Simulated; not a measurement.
Mg, response to strain

Take Mg in the hcp (Mg type) structure (space group P6_3/mmc, No. 194; a = 3.195 Å, c = 5.197 Å; relaxed with 0.1 eV smearing) as the base. Axes: x lies along a and z along c of the hexagonal cell.

Strains are applied to the cell and any free atomic positions relax; under biaxial strain the out-of-plane vector relaxes too.

Levels (PAW): PBE (420 eV, no SOC); r2SCAN (500 eV, scalar-relativistic without spin-orbit coupling); PBE+SOC (420 eV, with spin-orbit coupling).

Pressures by level, all at the geometries relaxed with PBE:

```csv
case,PBE,r2SCAN,PBE+SOC
base,0.0 GPa,-0.6 GPa,0.0 GPa
"biaxial strain +0.76 %, plane normal [001], relaxed out of plane",-0.4 GPa,-1.0 GPa,-0.4 GPa
isotropic strain +2.99 %,-2.7 GPa,-3.4 GPa,-2.7 GPa
uniaxial strain ε_zz = +1.87 %,-0.6 GPa,-1.3 GPa,-0.6 GPa
tensor shear ε_xz = +0.56 %,0.0 GPa,-0.6 GPa,0.0 GPa
"strain tensor (xx, yy, zz, yz, xz, xy) = (+0.21, −0.98, −0.19, +1.21, −1.02, +0.67) %",0.4 GPa,-0.2 GPa,0.4 GPa
```

Single points use the geometry relaxed with PBE. Their cutoffs differ, which shifts pressures a little. The spin-orbit shifts are approximate. Stability against distortions was not tested.
